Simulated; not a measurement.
The parent structure is ZrN in the rock salt structure (space group Fm-3m, No. 225; relaxed with 0.1 eV smearing).

```
ZrN
1.0
    0.00000     2.29322     2.29322
    2.29322     0.00000     2.29322
    2.29322     2.29322     0.00000
N Zr
1 1
Direct
  0.00000   0.00000   0.00000
  0.50000   0.50000   0.50000
```

Cartesian axes are those of the cell as printed.

The values are results of r2SCAN (PAW, no spin-orbit coupling), not measurements.

Base values:

The pressure is 0.0 GPa and the shortest interatomic distance is 2.293 Å.

Modification: uniaxial strain ε_xx = +2.53 %, all other strain components held at zero; the atoms relax in the strained cell.

**Question.** What does the calculation give for the energy relative to the base, pressure and shortest interatomic distance after the change?

**Answer.** The energy rises by 12 meV/atom; the pressure (mean of the normal stresses, compression positive) goes from zero to -5.9 GPa; the shortest interatomic distance is still 2.293 Å.

Whether these cells are dynamically stable was not tested. The final runs are not spin-polarised. An odd electron count without spin: ZrN.
